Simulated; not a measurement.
## tetragonal BaTiO3 (0 0 1) on silicon (0 0 1) (film strained to the substrate, faces as cut)

A periodic stack without vacuum, tetragonal BaTiO3 (0 0 1) on silicon (0 0 1) (film strained to the substrate, faces as cut): substrate slab Si12, film Ba3Ti3O9, surface cells [[1, 0], [1, 1]] and [[0, 1], [-1, 0]], film strained by -3.0 and -3.0 %, faces Si/Si and OTi/BaO as cut (like faces can put a slab off its formula).

The start was prepared with a machine-learned potential, and the result is one local minimum, with the in-plane cell held and forces under 0.04 eV/Å; the film can end far from its bulk form. The strained bulk BaTiO3 that gives the film's band edges relaxed in PBE to a = 3.87 and c = 4.55 Å, a strongly stretched polar form; PBE is known to overstate this stretching.

Levels used, each named beside its values: PBE (plane waves to 420 eV, PAW); HSE06 (plane waves to 420 eV, PAW). Geometries and values that name no level are of the first. No spin–orbit coupling; PBE gaps are too small against experiment. Its k-point mesh 6×6×1, Fermi–Dirac width 0.05 eV. HSE06 ran on meshes of its own (6×6×6, 4×4×4); its edges and gaps are taken over the mesh and over extra points off it, mostly where PBE has its edges.

The interface area is 15.0 Å². The period is 31.38 Å. The gaps between the outermost planes at the two interfaces is 1.61 and 2.88 Å and the Ba–Si contacts across the interfaces within 1.22 times the sum of covalent radii comes out as 2, mean 3.47 Å. The Si–Ti contacts across the interfaces within 1.22 times the sum of covalent radii is 2, mean 3.02 Å and the O–Si contacts across the interfaces within 1.22 times the sum of covalent radii is 1, mean 1.74 Å. The two interfaces is unlike, so that offsets are their mean, the Fermi level over the substrate's valence edge (PBE) is +0.02 eV and the valence offset, film less substrate (PBE, at the middle of a substrate layer that carries a field) is -2.04 eV. The conduction offset (PBE, at the middle of a substrate layer that carries a field) is -0.73 eV and the valence offset, film less substrate (HSE06 edges on the PBE line-up, at the middle of a substrate layer that carries a field) is -2.71 eV. The conduction offset (HSE06 edges on the PBE line-up, at the middle of a substrate layer that carries a field) comes out as -0.46 eV, the spin-polarised check at this geometry comes out as falls back to no moment and the slope of the mean potential energy in the substrate comes out as -6.2 MV/cm × e. In PBE the film's conduction edge thus lies below silicon's valence edge (silicon's PBE gap is 0.61 eV), so that electrons can spill from silicon into the film. This comes with PBE's small gaps: with the HSE06 edges the overlap is gone, but those offsets still rest on the PBE line-up and carry its charge transfer. The levels of the stack inside the substrate's PBE gap at the listed points (of the film's bands or of the interfaces) comes out as 3.

```
CELL_PARAMETERS angstrom
      3.86686    -0.00148     0.08869
     -0.00085     3.86664     0.10237
     -0.89545     0.82245    31.40515
ATOMIC_POSITIONS crystal
  Si 0.16931 0.04048 0.10066
  Si 0.66754 0.05992 0.05749
  Si 0.67242 0.50171 0.18800
  Si 0.17063 0.52160 0.14459
  Si 0.17520 0.96330 0.27497
  Si 0.67338 0.98307 0.23147
  Si 0.67857 0.42606 0.36193
  Si 0.17670 0.44486 0.31848
  Si 0.18194 0.88040 0.44899
  Si 0.68003 0.90828 0.40549
  Si 0.68545 0.51734 0.53126
  Si 0.18381 0.36093 0.49334
  Ba 0.69080 0.72730 0.67402
  Ti 0.18805 0.24565 0.59893
  O  0.19026 0.24328 0.65616
  O  0.18801 0.78755 0.59319
  O  0.68744 0.32430 0.58256
  Ba 0.69652 0.66607 0.81940
  Ti 0.19392 0.19751 0.74708
  O  0.19609 0.17271 0.80405
  O  0.19321 0.70173 0.73583
  O  0.69308 0.20188 0.73531
  Ba 0.70136 0.60191 0.96584
  Ti 0.19836 0.13419 0.89244
  O  0.20005 0.10969 0.94949
  O  0.19968 0.63897 0.88189
  O  0.69909 0.13930 0.88138
```
